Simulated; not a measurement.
Structures of equal composition on the (100) surface of rock-salt TiN: a layer of Cu, one atom over each N; a layer of Cu, one atom over each Ti. The slabs share one bottom face, and each structure is named by its start. These are constructed structures in small cells; real faces may alloy, dewet or reconstruct in larger ones, and not all known structures of the face are among them. Slabs of about 13 Å with all that they carry, Fermi-Dirac smearing of 0.1 eV. Bottom of the slabs: a bare face, its two planes held. Relaxed from the named starts with such symmetry as they have, on meshes of like density; energies extrapolated to zero smearing; no spin-orbit coupling, no U. Spin-polarised runs, if any, are marked in brackets, and their order is one that fits the cell; the others ran without spin.

Host crystal: rock-salt TiN, a metal or without a clear band gap (PBE).

Level of theory: PBE (plane waves to 420 eV, PAW).

Q: Put the candidates in order of energy per 1x1 cell, lowest first, for PBE.

A: a layer of Cu, one atom over each N (0.000 eV), a layer of Cu, one atom over each Ti (0.461 eV)
